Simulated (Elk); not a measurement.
Elk run on MoSe2 (P6_3/mmc, 6 atoms in the cell): self-consistent single point.

Computed with PBE+U, all-electron FP-LAPW, Elk's shipped species files, default APW+lo basis in Elk 10.2.4.

```
CELL_PARAMETERS angstrom
      3.34899     0.00000     0.00000
     -1.67450     2.90031     0.00000
      0.00000     0.00000    13.99275
ATOMIC_POSITIONS crystal
  Mo 0.00000 0.00000 0.25000
  Mo 0.00000 0.00000 0.75000
  Se 0.33333 0.66667 0.36895
  Se 0.66667 0.33333 0.63105
  Se 0.66667 0.33333 0.86895
  Se 0.33333 0.66667 0.13105
```

Reference input (self-consistent single point, DFT, PBE, all-electron FP-LAPW, Elk's shipped species files, default APW+lo basis): xctype = 20; rgkmax = 7; stype = 0; swidth = 0.0001 Ha; ngridk = 7 7 2; rmtscf = 0.9. This run's input differs from it in these lines:

```diff
@@ -17,2 +17,6 @@
   0.0001
+
+dft+u
+  1 1   : dftu, inpdftu
+  1 2  0.293995  0.000000   : is, l, U, J
```

Output, abridged:

```
│ Self-consistent loop started │
│ Loop number : 1 │
 total energy                :     -17819.0604226
│ Loop number : 2 │
 total energy                :     -17805.0127266
RMS change in Kohn-Sham potential (target) :   0.3960437914     (  0.1000000000E-05)
Absolute change in total energy (target)   :    14.04769596     (  0.1000000000E-03)
│ Loop number : 3 │
 total energy                :     -17801.6876796
RMS change in Kohn-Sham potential (target) :   0.4279757041     (  0.1000000000E-05)
Absolute change in total energy (target)   :    6.836971068     (  0.1000000000E-03)
│ Loop number : 4 │
   [... lines left out ...]
Absolute change in total energy (target)   :   0.2133676317E-03 (  0.1000000000E-03)
│ Loop number : 28 │
 total energy                :     -17820.2260872
RMS change in Kohn-Sham potential (target) :   0.1794822875E-05 (  0.1000000000E-05)
Absolute change in total energy (target)   :   0.4035960774E-03 (  0.1000000000E-03)
│ Loop number : 29 │
 total energy                :     -17820.2261709
RMS change in Kohn-Sham potential (target) :   0.9032146998E-06 (  0.1000000000E-05)
Absolute change in total energy (target)   :   0.1722779052E-04 (  0.1000000000E-03)
Convergence targets achieved

│ Loop number : 30 │

Energies :
 Fermi                       :     0.239198864073
 DFT+U                       :     0.149771680203
 total energy                :     -17820.2263163

Density of states at Fermi energy :   0.8383539235E-05
 (states/Hartree/unit cell)

Estimated indirect band gap :   0.4680962892E-01
 from k-point      1 to k-point      8
Estimated direct band gap   :   0.5657886362E-01
 at k-point      8

Charges :
 core                        :    128.0000000
 valence                     :    92.00000000
 interstitial                :    13.69933881
 muffin-tins (core leakage)
  species :    1 (Mo)
   atom    1                 :    39.52808357     (  0.2408334669E-05)
   atom    2                 :    39.52808357     (  0.2408334669E-05)
  species :    2 (Se)
   [... lines left out ...]
   atom    2                 :    31.81112351     (  0.2813554501E-03)
   atom    3                 :    31.81112351     (  0.2813554501E-03)
   atom    4                 :    31.81112351     (  0.2813554501E-03)
 total in muffin-tins        :    206.3006612
 total calculated charge     :    219.9684303
 total charge                :    220.0000000
 error                       :   0.3156969359E-01

│ Self-consistent loop stopped │
```

The run ended unconverged in the step stress.  The full log also holds: “Warning(gndstate): failed to reach self-consistency after 50 loops”.

The starting cell comes from a database of computed structures (which also holds hypothetical and non-ambient phases and stackings), without a prior relaxation at this level. Its lattice was rescaled by a random factor within 2.5 % of one. Spin polarisation is off. The U value is a test value, and with U on an open shell several self-consistent states can exist. Values depend on the basis (sphere radii, cutoffs, local orbitals), which need not be converged.
